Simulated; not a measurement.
**W: energy against volume**

W (bcc, Im-3m, 15.910 Å³/atom at rest, cube axes along x, y and z) under an equal strain ε along all three axes. r2SCAN in a plane-wave DFT program (PAW, default set), 500 eV, 29×29×29 Γ-centred mesh, Fermi-Dirac smearing 0.10 eV; ions are relaxed within the symmetry of each cell.

Here V stands for volume and E for E less E0.

| volume (Å³/atom) | E less E0 (meV/atom) | pressure (GPa) |
|---|---|---|
| 14.974 | 60.75 | 21.89 |
| 15.205 | 33.65 | 15.88 |
| 15.437 | 14.73 | 10.24 |
| 15.672 | 3.63 | 4.95 |
| 15.910 | 0.00 | 0.00 |
| 16.150 | 3.51 | -4.64 |
| 16.392 | 13.84 | -8.97 |
| 16.637 | 30.67 | -13.01 |
| 16.884 | 53.70 | -16.78 |
| 17.385 | ? | ? |

**Question.** Using the third-order Birch-Murnaghan form, a cubic in V^(-2/3), estimate the missing E at V = 17.385 from the other rows, showing the fit.

**Answer.** With u = V^(-2/3) - 0.158, the rows have u = 0.006604, 0.004933, 0.003296, 0.001680, 0.000084, -0.001487, -0.003031, -0.004556, -0.006056. Least squares gives E = 0.010 - 234.6·u + 1426891·u² + 264095·u³. Residuals (row less fit): -0.018, 0.043, -0.017, -0.014, 0.000, -0.003, 0.017, -0.002, -0.004; standard error 0.024 (degrees of freedom: 5). Its minimum lies at u = 0.000082, so V0 = (0.158082)^(-3/2) = 15.91. There d²E/du² = 2854000, so B0 = (4/9) × 15.91^(-7/3) × 2854000 × 0.160218 = 319 GPa (the last factor turns the table's units into GPa). At the withheld row, u = -0.008990, so E = 0.010 - 234.6 × (-0.008990) + 1426891 × (-0.008990)² + 264095 × (-0.008990)³ = 117.249 meV/atom. The calculation gives 117.17 meV/atom, 0.079 meV/atom below the prediction (0.1 % of the range of E in the table). The row lies outside the fitted rows, so this is an extrapolation. From the scatter of the fitted rows alone, a prediction at this place has a standard error of 0.099 meV/atom, so the miss is 0.8 times that.

In a metal these values are sensitive to mesh and smearing; energies are taken to zero smearing, stresses follow the free energy. Other structures, which can take over under pressure, weren't tried. Rows are the converged runs of the series near zero and its far end; series whose fitted rows scatter by over a few per cent of the range, as at a crossing or softening among them, aren't shown in this form.
